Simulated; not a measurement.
A 53-atom cell of Mo vacancy + Zn on the Mo site in bcc Mo, charge 0, off equilibrium (a step of a relaxation). Method: PBE, PAW (plane waves to 420 eV). 4×4×4 shifted k-points, no spin polarisation. The relaxation began from host sites. No random moves were made, so the site's symmetry is held.

```
53
Lattice="9.482 0.000 0.000 0.000 9.482 0.000 0.000 0.000 9.482" Properties=species:S:1:pos:R:3 pbc="T T T"
Zn     1.544     1.544     1.544
Mo    -0.022    -0.022     3.175
Mo     1.579     1.579     4.716
Mo     0.001     0.001     6.347
Mo     1.571     1.571     7.931
Mo    -0.022     3.175    -0.022
Mo     1.579     4.716     1.579
Mo    -0.009     3.166     3.166
Mo     1.572     4.743     4.743
Mo     0.005     3.155     6.324
Mo     1.578     4.745     7.904
Mo     0.001     6.347     0.001
Mo     1.571     7.931     1.571
Mo     0.005     6.324     3.155
Mo     1.578     7.904     4.745
Mo     0.006     6.326     6.326
Mo     1.572     7.912     7.912
Mo     3.175    -0.022    -0.022
Mo     4.716     1.579     1.579
Mo     3.166    -0.009     3.166
Mo     4.743     1.572     4.743
Mo     3.155     0.005     6.324
Mo     4.745     1.578     7.904
Mo     3.166     3.166    -0.009
Mo     4.743     4.743     1.572
Mo     3.179     3.179     3.179
Mo     4.739     4.739     4.739
Mo     3.154     3.154     6.332
Mo     4.744     4.744     7.905
Mo     3.155     6.324     0.005
Mo     4.745     7.904     1.578
Mo     3.154     6.332     3.154
Mo     4.744     7.905     4.744
Mo     3.156     6.324     6.324
Mo     4.740     7.900     7.900
Mo     6.347     0.001     0.001
Mo     7.931     1.571     1.571
Mo     6.324     0.005     3.155
Mo     7.904     1.578     4.745
Mo     6.326     0.006     6.326
Mo     7.912     1.572     7.912
Mo     6.324     3.155     0.005
Mo     7.904     4.745     1.578
Mo     6.332     3.154     3.154
Mo     7.905     4.744     4.744
Mo     6.324     3.156     6.324
Mo     7.900     4.740     7.900
Mo     6.326     6.326     0.006
Mo     7.912     7.912     1.572
Mo     6.324     6.324     3.156
Mo     7.900     7.900     4.740
Mo     6.326     6.326     6.326
Mo     7.905     7.905     7.905
```

Question: Which atoms (counted from 1) feel the largest forces, and how much energy is released by the end of this relaxation?

Answer: 
| atom | Fx | Fy | Fz | size (eV/Å) |
|---|---|---|---|---|
| Zn1 | -0.17 | -0.17 | -0.17 | 0.30 |
| Mo4 | -0.01 | -0.01 | 0.15 | 0.15 |
| Mo12 | -0.01 | 0.15 | -0.01 | 0.15 |
| Mo36 | 0.15 | -0.01 | -0.01 | 0.15 |
| Mo26 | 0.06 | 0.06 | 0.06 | 0.10 |
Relaxation lowers the energy by 0.028 eV.
